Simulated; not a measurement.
One structure in several materials: (110) film, 8 layers, bare. Model cells with vacuum, each cut from its own PBE crystal and relaxed in the symmetry of the start; in-plane lattice held, smallest surface cell. Spin was allowed only where a name says so.

Candidates: KCl (rock salt); CaO (rock salt); LiCl (rock salt); LiH (rock salt). Spin-orbit coupling is left out.

Rank these by gap (lowest first), as the program with PBE gives it.

CaO (rock salt) (2.2 eV), LiH (rock salt) (3.0 eV), KCl (rock salt) (4.3 eV), LiCl (rock salt) (5.2 eV)
